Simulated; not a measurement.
System: interstitial Cl in fcc Al (neutral cell). These are PBE, PAW (plane waves to 420 eV) values and carry that method's errors.

32-site cell at the relaxed PBE lattice, a 3×3×3 k-point mesh shifted by half a step, smearing 0.10 eV, spin-restricted, no finite-size correction. Energies are static. Sites that were not tried may lie lower.

Barriers: single points on a 5×5×5 k-point mesh shifted by half a step at the bands' geometries (they differ from the bands' own by up to 0.08 eV, and are uncertain by about as much).

The step: a concerted move, in which Cl travels most; the atom moves 2.00 Å along (0.00, 0.00, -0.50) of the unit cell; the moving atom starts with neighbours 4 Al at 2.24 Å and ends with 4 Al at 2.24 Å.

Problem. What migration barrier of this step does PBE, PAW give?

Solution. 29 kJ/mol, the same both ways. At the saddle the moving atom has neighbours 2 Al at 2.23, 2 Al at 2.46, 2 Al at 2.89 Å. The program found a first-order saddle point.
